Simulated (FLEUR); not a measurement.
Worked example: self-consistent single point of BaCd2P2 (P-3m1, 5 atoms in the cell) in FLEUR.

Method of the run: PBEsol, all-electron FLAPW (FLEUR), scalar-relativistic valence.

```xyz
5
Lattice="4.3950 0.0000 0.0000 -2.1975 3.8062 0.0000 0.0000 0.0000 7.5425" Properties=species:S:1:pos:R:3 pbc="T T T"
Ba     0.0000     0.0000     0.0000
Cd     2.1975     1.2687     2.7884
Cd     0.0000     2.5375     4.7541
P      2.1975     1.2687     5.5179
P      0.0000     2.5375     2.0246
```

Reference input (self-consistent single point, DFT, LDA (Perdew-Zunger), all-electron FLAPW (FLEUR), scalar-relativistic valence): Kmax = 4.4 1/bohr; GmaxXC = 17.6 1/bohr; xcFunctional = pz; jspins = 1; l_soc = F; mode = hist; fermiSmearingEnergy = 0.00036749 Htr; mesh (inpgen div1-3) = 5 5 3; inpgen gamma flag = false; Gmax = 17.6 1/bohr; numbands = 0; maxIterBroyd = 15. This run's input differs from it in these lines:

```diff
@@ -17,3 +17,3 @@
 &comp jspins=1 /
-&exco xctyp='pz' /
+&exco xctyp='PBEs' /
 &kpt div1=5 div2=5 div3=3 /
@@ -30,3 +30,3 @@
       <coreElectrons ctail="T" frcor="F" kcrel="0" coretail_lmax="0"/>
-      <xcFunctional name="pz" relativisticCorrections="F"/>
+      <xcFunctional name="PBEs" relativisticCorrections="F"/>
       <magnetism jspins="1"/>
```

The program printed (abridged):

```
 Iteration:     1   Distance:       7.36660031 me/bohr^3
 Iteration:     2   Distance:       6.47607444 me/bohr^3
 Iteration:     3   Distance:       3.38239989 me/bohr^3
 Iteration:     4   Distance:       1.85062784 me/bohr^3
 Iteration:     5   Distance:       1.31939123 me/bohr^3
   [... 11 lines left out ...]
 Iteration:    17   Distance:       0.00007350 me/bohr^3
 Iteration:    18   Distance:       0.00003243 me/bohr^3
 Iteration:    19   Distance:       0.00001098 me/bohr^3
 Iteration:    20   Distance:       0.00000242 me/bohr^3
 Reset of history
 Run finished successfully
 Stop message:
   Structural relaxation: new displacements generated

[file out, last iteration]
             iter=     21
[...]
          total density-effective poten   -3.3189995428E+04
          total charge density-energy d   -5.4467744439E+02
 Updated energy parameters for spin:           1
[...]
 fermi energy and band-weighting factors:
    0.547209    0.550168    0.562407

[...]
FERMIE:
          first approx. to ef    (T=0)  :   0.261589 htr   (energy of the highest occ. eigenvalue)
          number of occ. states  (T=0)  :        336
          first approx. to seigv (T=0)  : -26.643783 htr
          sum of weights of occ. states :  28.000000
          sum of semicore charge        :   0.000000 e
FERHIS:  Fermi-Energy by histogram:
          bandgap                     :   0.026683 htr
   [... lines left out ...]
          charge neutrality (T=0)     :   0.000000    (zero if the highest occ. eigenvalue is "entirely" occupied)
 Direct bandgap for spin            1 :    2.7065928688822183E-002  Htr
 ---->    free energy=                    -20006.2144262411 htr
   [... lines left out ...]
 TOTAL FORCE FOR ATOM TYPE=  1  X=  0.000   Y=  0.000   Z=  0.000
                       FX_TOT= 0.000000 FY_TOT= 0.000000 FZ_TOT= 0.000000
 TOTAL FORCE FOR ATOM TYPE=  2  X= -4.153   Y=  2.398   Z=  5.269
                       FX_TOT= 0.000000 FY_TOT= 0.000000 FZ_TOT=-0.000521
 TOTAL FORCE FOR ATOM TYPE=  3  X= -4.153   Y=  2.398   Z= -3.826
                       FX_TOT= 0.000000 FY_TOT= 0.000000 FZ_TOT= 0.002640
```

The run converged in 20 iterations. FLEUR gives forces in its relaxation mode, with a further iteration, so its stop message speaks of a relaxation. Against the reference run the largest force goes from 0.044 to 0.136 eV/Å and the gap on the mesh goes from 0.615 to 0.726 eV.

The starting cell comes from a database of computed structures (which also holds hypothetical and non-ambient phases and stackings), without a prior relaxation at this level. Its lattice was rescaled by a random factor within 2.5 % of one. Values depend on the basis (sphere radii, cutoffs, local orbitals), which need not be converged.

Cost on one core of a shared machine: roughly 6 min.
